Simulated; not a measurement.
KBr: response to strain

The reference is KBr in the rock salt structure (space group Fm-3m, No. 225).

```
CELL_PARAMETERS angstrom
      0.00000     3.27453     3.27453
      3.27453     0.00000     3.27453
      3.27453     3.27453     0.00000
ATOMIC_POSITIONS crystal
  K  0.00000 0.00000 0.00000
  Br 0.50000 0.50000 0.50000
```

Cartesian axes are those of the cell as printed.

Strains are applied to the cell and any free atomic positions relax; under biaxial strain the out-of-plane vector relaxes too.

Method: PBEsol, no SOC.

Candidates:
(a) biaxial strain +2.08 %, plane normal [111], relaxed out of plane
(b) biaxial strain +2.50 %, plane normal [111], relaxed out of plane
(c) biaxial strain −1.67 %, plane normal [111], relaxed out of plane
(d) biaxial strain −1.25 %, plane normal [111], relaxed out of plane

Q: Order them by out-of-plane strain, highest first.

A: (c) biaxial strain −1.67 %, plane normal [111], relaxed out of plane (+1.83 %), (d) biaxial strain −1.25 %, plane normal [111], relaxed out of plane (+1.39 %), (a) biaxial strain +2.08 %, plane normal [111], relaxed out of plane (-2.28 %), (b) biaxial strain +2.50 %, plane normal [111], relaxed out of plane (-2.77 %)

Stability against distortions was not tested.
